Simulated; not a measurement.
**Worked example: self-consistent single point of a (111) slab of Li2Se (cut from a parent of space group no. 225; 9 atoms in the cell) in the unnamed code**

Computed with LDA (PW92), default PAW files made with PBE (plane waves; the unnamed code).

Input as run:

Unnamed-code input:
```yaml
crystal:
  lattice:
    - [4.221427, 0.000000, 0.000000]
    - [2.110714, 3.655863, 0.000000]
    - [0.000000, 0.000000, 22.616999]
  atoms:
    - { symbol: Li, position: [0.666667, 0.666667, 0.309502] }
    - { symbol: Li, position: [0.333333, 0.333333, 0.385701] }
    - { symbol: Li, position: [0.000000, 0.000000, 0.461900] }
    - { symbol: Li, position: [0.666667, 0.666667, 0.538100] }
    - { symbol: Li, position: [0.333333, 0.333333, 0.614299] }
    - { symbol: Li, position: [0.000000, 0.000000, 0.690498] }
    - { symbol: Se, position: [0.000000, 0.000000, 0.347602] }
    - { symbol: Se, position: [0.333333, 0.333333, 0.500000] }
    - { symbol: Se, position: [0.666667, 0.666667, 0.652398] }
basis:
  ecutwfc: 420.0
kpoints:
  mp_grid: { grid: [6, 6, 1] }
hamiltonian:
  xc: lda
  pseudopotentials: { kind: paw }
scf:
  occupations: { method: fermi_dirac, width: 0.01 }
output:
  forces: true
  eigenvalues: true
  stress: true
```

Output, abridged:

```
WARN the atoms were moved onto the symmetric positions of the space group found under crystal.symmetry.tolerance 1.0e-5 (fractional …
WARN dft: RAYON_NUM_THREADS=1 ignored (pool sized by the plan → 1); use --threads N
Pseudopotentials: kind: paw
Pseudopotential: Li, paw, valence charge 3
Pseudopotential: Se, paw, valence charge 16
Crystal: 9 atoms, lattice volume = 349.047 Å³
Basis set: ecut = 420 eV, 6765 PW (Γ)
Bands: 42, of which v1, the nominal top of the filled ones, is band 33 counted from 1 (32 counted from 0)
Symmetry: 12 space group operations
Space group: P-3m1 (ITA 164), of the structure as read, at distance tolerance 7.0e-5 Å
k-points: 7 of 36
PAW frozen core: Se, regenerated for the run's functional, and the local potential with it
Initial density: superposition of atomic densities (neutral atoms: chi_scale 0, normalization atom), corrected by the library's trained network
Initial wavefunctions: pseudopotential atomic-orbital guess
Eigensolver: davidson
Functional: x = slater, c = lda
SCF iter   1: F=—  HF=-17370.516946 eV  |F-HF|=—  |Δ(HF+E_count)|=         —  Δρ=3.74e-3  dr2=2.11e-2  ethr=1.77e-3  ⟨swp⟩=8.9  Hψ=1378  notcnv=0
all-band conjugate gradients solve this SCF's bands
preconditioner: auto → Resta (q_TF=auto, 2.067 Å⁻¹)
SCF iter   2: F=—  HF=-17370.490648 eV  |F-HF|=—  |Δ(HF+E_count)|=   2.63e-2  Δρ=1.65e-3  dr2=4.01e-3  ethr=3.20e-5  ⟨swp⟩=3.0  Hψ=543  notcnv=0  defer=25
SCF iter   3: F=—  HF=-17370.486848 eV  |F-HF|=—  |Δ(HF+E_count)|=   3.80e-3  Δρ=3.60e-4  dr2=6.31e-4  ethr=6.07e-6  ⟨swp⟩=3.1  Hψ=574  notcnv=0  defer=25
SCF iter   4: F=—  HF=-17370.486668 eV  |F-HF|=—  |Δ(HF+E_count)|=   1.80e-4  Δρ=1.31e-4  dr2=6.98e-5  ethr=9.55e-7  ⟨swp⟩=2.1  Hψ=539  notcnv=0  defer=25
SCF iter   5: F=—  HF=-17370.486570 eV  |F-HF|=—  |Δ(HF+E_count)|=   9.86e-5  Δρ=2.05e-5  dr2=3.30e-6  ethr=1.06e-7  ⟨swp⟩=2.3  Hψ=353  notcnv=0  defer=25
SCF iter   6: F=—  HF=-17370.486569 eV  |F-HF|=—  |Δ(HF+E_count)|=   2.02e-7  Δρ=7.21e-6  dr2=6.40e-7  ethr=5.00e-9  ⟨swp⟩=2.0  Hψ=503  notcnv=0  defer=25
SCF iter   7: F=-17370.486569 eV  HF=-17370.486569 eV  |F-HF|=5.24e-8  |Δ(HF+E_count)|=   5.85e-8  Δρ=2.42e-6  dr2=1.83e-8  ethr=1.52e-10  ⟨swp⟩=17.0  Hψ=1592  notcnv=0
SCF 1 converged in 7 iterations: F = -17370.486569 eV  dr2 = 1.83e-8
SCF converged after 7 iterations
Free energy (F): -17370.486569 eV
Harris-Foulkes:  -17370.486569 eV  (|F-HF|=5.24e-8)
Internal energy: -17370.486569 eV  (E = F + TS)
E sigma→0 (E₀):  -17370.486569 eV
Fermi energy:    0.625092 eV
--- Per-component energies (eV) ---
  E_band       = -2036.614237
  E_kinetic    = 492.521626
  E_local      = -39218.878626  (includes V_loc(G=0)·N_el)
  E_nonlocal   = -1967.923550
  E_hartree    = 19232.726113
  E_xc         = -377.058492
  E_vxc        = -381.956005  (∫ρ·V_xc dr)
  E_paw        = -5590.772804  (= ΣΔE_a)
  E_vpaw       = 574.161690  (= ΣTr[D̂ρ^β])
  E_aug_tail   = -0.001445  (compensation charges beyond the density's cutoff)
  E_ewald      = 10052.248521
  E_core_change = 6.652087  (= ΣΔE_core)
  E_smearing   = -0.000000  (= −TS)
  E_closure    = -0.000000  (closes the sum)
  Σ components = -17370.486569   (vs F -17370.486569, Δ=0.00e0)
--- Forces (eV/Å), atoms counted from 1 ---
  atom   1  Li     0.00000000     0.00000000     0.40523536
  atom   2  Li    -0.00000000    -0.00000000     0.03682237
  atom   3  Li     0.00000000     0.00000000     0.01055366
  atom   4  Li    -0.00000000    -0.00000000    -0.01055366
  atom   5  Li     0.00000000     0.00000000    -0.03682237
  atom   6  Li    -0.00000000    -0.00000000    -0.40523536
  atom   7  Se    -0.00000000     0.00000000    -0.24822786
  atom   8  Se     0.00000000     0.00000000     0.00000000
  atom   9  Se     0.00000000    -0.00000000     0.24822786
  max |Σ_I F_I| component: 1.39e-17 eV/Å
--- Stress (GPa, compression-positive) ---
       -1.505306      -0.000000       0.000000
       -0.000000      -1.505306       0.000000
        0.000000       0.000000      -0.913439
  P = ⅓ Tr σ = -1.3080 GPa (-13.080 kbar)
  The stress holds the Pulay correction. Without it, at fixed plane waves, as pw.x and ABINIT print it: P = -1.3147 GPa
--- Band table (eV; the first three rows and the last of 7) ---
  k-point 0: bands = ["-46.4875", "-46.4875", "-46.4875", "-46.4875", "-46.4855", "-46.4855", "-46.4828", "-46.4828", "-46.4828", "-46.4828", "-46.4406", "-46.4397", "-46.4397", "-46.4355", "-46.4355", "-45.1100", "-45.1100", "-44.3294", "-44.3292", [...]
  k-point 1: bands = ["-46.4877", "-46.4877", "-46.4875", "-46.4875", "-46.4854", "-46.4854", "-46.4828", "-46.4828", "-46.4828", "-46.4828", "-46.4405", "-46.4398", "-46.4397", "-46.4355", "-46.4354", "-45.1099", "-45.1099", "-44.3290", "-44.3289", [...]
  k-point 2: bands = ["-46.4879", "-46.4879", "-46.4875", "-46.4875", "-46.4853", "-46.4853", "-46.4828", "-46.4828", "-46.4828", "-46.4828", "-46.4405", "-46.4400", "-46.4397", "-46.4355", "-46.4354", "-45.1095", "-45.1095", "-44.3284", "-44.3283", [...]
  k-point 6: bands = ["-46.4878", "-46.4878", "-46.4877", "-46.4877", "-46.4852", "-46.4852", "-46.4828", "-46.4828", "-46.4828", "-46.4828", "-46.4404", "-46.4399", "-46.4399", "-46.4354", "-46.4354", "-45.1093", "-45.1093", "-44.3279", "-44.3278", [...]
```

The run converged in 7 iterations.

The starting cell has typed, rounded lattice constants, without a prior relaxation at this level. The slab is cut from that crystal, and its faces are unrelaxed. Its lattice was rescaled by up to half a per cent. Spin polarisation is off, though cut faces can carry moments; a gap of a slab can lie between surface states.
